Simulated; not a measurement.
Start of a relaxation of (AlAs)1/(ZnSe)3 zinc blende (110) superlattice on AlAs:

```yaml
crystal:
  lattice:
    - [4.05122, 0.00000, 0.00000]
    - [0.00000, 5.72716, 0.00000]
    - [0.00000, 0.00000, 8.12047]
  atoms:
    - { symbol: Al, position: [0.00000, 0.00000, 0.00000] }
    - { symbol: As, position: [0.50000, 0.25000, 0.00000] }
    - { symbol: Zn, position: [0.50000, 0.50000, 0.24982] }
    - { symbol: Se, position: [0.00000, 0.75000, 0.24982] }
    - { symbol: Zn, position: [0.00000, 0.00000, 0.50000] }
    - { symbol: Se, position: [0.50000, 0.25000, 0.50000] }
    - { symbol: Zn, position: [0.50000, 0.50000, 0.75019] }
    - { symbol: Se, position: [0.00000, 0.75000, 0.75019] }
```

Calculation: PBE (plane waves to 420 eV, PAW). No spin–orbit coupling. Its k-point mesh 6×4×3, Fermi–Dirac width 0.01 eV.

Held fixed: cell quantities a, b, angles; free forces relaxed under 0.02 eV/Å.

Q: What does it relax into, and how much energy is released?

A: The energy falls by 0.076 eV, and the end has space group Pmm2, which the start had and the run cannot lower.

```yaml
crystal:
  lattice:
    - [4.05122, 0.00000, 0.00000]
    - [0.00000, 5.72716, 0.00000]
    - [0.00000, 0.00000, 8.11768]
  atoms:
    - { symbol: Al, position: [0.00000, 0.00131, 0.00000] }
    - { symbol: As, position: [0.50000, 0.23902, 0.00000] }
    - { symbol: Zn, position: [0.50000, 0.49035, 0.24031] }
    - { symbol: Se, position: [0.00000, 0.75297, 0.24966] }
    - { symbol: Zn, position: [0.00000, 0.01257, 0.50000] }
    - { symbol: Se, position: [0.50000, 0.26045, 0.50000] }
    - { symbol: Zn, position: [0.50000, 0.49035, 0.75969] }
    - { symbol: Se, position: [0.00000, 0.75297, 0.75034] }
```
